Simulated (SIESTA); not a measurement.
Input and output of a relaxation of cell and atoms for K₂Se (Fm-3m, 3 atoms in the cell) (SIESTA).

Computed with SIESTA with LDA PW92, numerical atomic orbitals DZP, PseudoDojo LDA standard norm-conserving potentials (rewritten from UPF to PSML).

```
CELL_PARAMETERS angstrom
      0.00000     3.83595     3.83595
      3.83595     0.00000     3.83595
      3.83595     3.83595     0.00000
ATOMIC_POSITIONS crystal
  K  0.25000 0.25000 0.25000
  K  0.75000 0.75000 0.75000
  Se 0.00000 0.00000 0.00000
```

Reference input (self-consistent single point, DFT, LDA PW92, numerical atomic orbitals DZP, PseudoDojo LDA standard norm-conserving potentials (rewritten from UPF to PSML)): XC.functional = LDA; XC.authors = PW92; potentials = PseudoDojo LDA standard; PAO.BasisSize = DZP; PAO.EnergyShift = 0.01 Ry; MeshCutoff = 350 Ry; kgrid.MonkhorstPack = 8 8 8; OccupationFunction = FD; ElectronicTemperature = 10 K; MaxSCFIterations = 150; SCF.Mixer.Method = Broyden; SCF.Mixer.Weight = 0.1. This run's input differs from it in these lines:

```diff
@@ -42,2 +42,7 @@
 Diag.ParallelOverK           true
+MD.TypeOfRun                 CG
+MD.Steps                     40
+MD.MaxForceTol               0.02 eV/Ang
+MD.VariableCell              true
+MD.MaxStressTol              0.05 GPa
 WriteForces                  true
```

The program printed (abridged):

```
        iscf     Eharris(eV)        E_KS(eV)     FreeEng(eV)     dDmax    Ef(eV) dHmax(eV)
   scf:    1    -4924.466719    -4925.133102    -4925.133102  0.592079 -5.444411  4.363735
   scf:    2    -4925.778405    -4925.467650    -4925.467650  0.025702 -5.150451  3.142282
   scf:    3    -4926.207089    -4925.976749    -4925.976749  0.085124 -4.296852  0.837336
   scf:    4    -4925.977491    -4925.980334    -4925.980334  0.019155 -4.640186  0.646146
   scf:    5    -4926.008875    -4925.996662    -4925.996662  0.039701 -4.962457  0.192652
   scf:    6    -4925.997457    -4925.997071    -4925.997071  0.001671 -4.971405  0.180292
   scf:    7    -4925.998632    -4925.998064    -4925.998064  0.003192 -4.932474  0.029189
   scf:    8    -4925.998102    -4925.998089    -4925.998089  0.000562 -4.924562  0.001696
   scf:    9    -4925.998088    -4925.998089    -4925.998089  0.000032 -4.925109  0.003427
   scf:   10    -4925.998089    -4925.998089    -4925.998089  0.000064 -4.924168  0.000318
SCF Convergence by DM+H criterion
max |DM_out - DM_in|         :     0.0000639884
max |H_out - H_in|      (eV) :     0.0003184537
SCF cycle converged after 10 iterations

Using DM_out to compute the final energy and forces

siesta: E_KS(eV) =            -4925.9981

siesta: E_KS - E_eggbox =     -4925.9981

siesta: Atomic forces (eV/Ang):
     1    0.000000    0.000000    0.000000
     2    0.000000    0.000000    0.000000
     3   -0.000000   -0.000000   -0.000000
   Tot    0.000000    0.000000    0.000000
   Max    0.000000
   Res    0.000000    sqrt( Sum f_i^2 / 3N )
   Max    0.000000    constrained

Stress tensor Voigt[x,y,z,yz,xz,xy] (kbar):       15.49       15.49       15.49       -0.00       -0.00       -0.00
(Free)E + p*V (eV/cell)    -4927.0893
Target enthalpy (eV/cell)    -4925.9981

   [... lines left out ...]
siesta: Pressure (static):        -15.48770322  kBar
siesta: Pressure (total):        -15.48770322  kBar
No target stress found, assuming hydrostatic MD.TargetPressure.
Target stress (kBar)
outcell: Cell volume (Ang**3)        :    104.1170
        iscf     Eharris(eV)        E_KS(eV)     FreeEng(eV)     dDmax    Ef(eV) dHmax(eV)
siesta: Pressure (static):         -0.32303263  kBar
siesta: Pressure (total):         -0.32303263  kBar
outcell: Cell volume (Ang**3)        :    104.1170
siesta: FreeEng =     -4926.045477
   [... lines left out ...]
siesta:     0.000202   -0.000000   -0.000000
siesta:    -0.000000    0.000202   -0.000000
siesta:    -0.000000   -0.000000    0.000202

siesta: Cell volume =        104.116965 Ang**3

siesta: Pressure (static):
siesta:                Solid            Molecule  Units
siesta:          -0.00000220         -0.00000220  Ry/Bohr**3
siesta:          -0.00020162         -0.00020163  eV/Ang**3
siesta:          -0.32303263         -0.32304346  kBar
```

The run converged. 

Summary of the result:
- Free energy E − TS = -4926.0455 eV
- Top of the valence band (on the code's own zero) = -5.74 eV
- Gap on the k-point mesh = 1.88 eV
- Pressure = -0.03 GPa
- Final cell = a = b = c = 5.281 Å, α = β = γ = 60.00°
- Final volume per atom = 34.71 Å³
- Relaxation steps = 4

The starting cell comes from a database of computed structures (which also holds hypothetical and non-ambient phases and stackings), without a prior relaxation at this level. Values carry the incompleteness of an atom-centred basis. The basis of the alkali or alkaline-earth atoms may lack their empty d shell, which can raise the gap.

Cost on one core of a shared machine: roughly 40 s.
